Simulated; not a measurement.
Response to strain in TiSe2

Base system: TiSe$_{2}$ in the CdI2 type structure (space group P-3m1, No. 164; a = 3.542 Å, c = 6.071 Å; layered, stacked along the Cartesian z axis; relaxed with 0.1 eV smearing).

Strains are applied to the cell and any free atomic positions relax.

The values are results of DFT with r2SCAN+rVV10, PAW potentials and a 500 eV plane-wave cutoff, no SOC, not measurements.

Computed cases, in order: isotropic strain −1.48 %; the unstrained base; isotropic strain +1.00 %; isotropic strain +2.94 %; isotropic strain +5.81 %.

Question: Between which two neighbouring cases does the band gap open or close?

Answer: Between isotropic strain +2.94 % (zero) and isotropic strain +5.81 % (0.28 eV). The whole series: isotropic strain −1.48 %: zero; the unstrained base: zero; isotropic strain +1.00 %: zero; isotropic strain +2.94 %: zero; isotropic strain +5.81 %: 0.28 eV.

Stability against distortions was not tested. The final runs are not spin-polarised. A zero or small gap of TiSe2 can be the functional's error rather than a property of the material.
